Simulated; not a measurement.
For In₃S₄ (Fd-3m, No. 227; start COD 1538057), LDA (plane waves, PAW) gives:

```
Property                               Value
------------------------------  ------------
equilibrium lattice constant a      10.882 Å
cohesive energy                 4.07 eV/atom
```

Task: What does r²SCAN (plane waves, PAW) give for the same quantities?

Result: 
- lattice constant a: 11.050 Å (increases by 1.5 %)
- cohesive energy: 3.39 eV/atom (shrinks by 0.68 eV/atom)

Changes are worked out from the printed values.

Unless a cell is named, each level is at its own relaxed cell (LDA 23.01, r²SCAN 24.10 Å³/atom).

Levels without +SOC leave out spin–orbit coupling, which shifts energies and cells of such heavy elements.

Caveats: the relaxation could not lower the start's symmetry, so the cell can be a saddle point above a distorted one (LDA, r²SCAN). The program's density-functional and Hartree–Fock values are scalar-relativistic unless marked +SOC, with PAW data made under PBE.
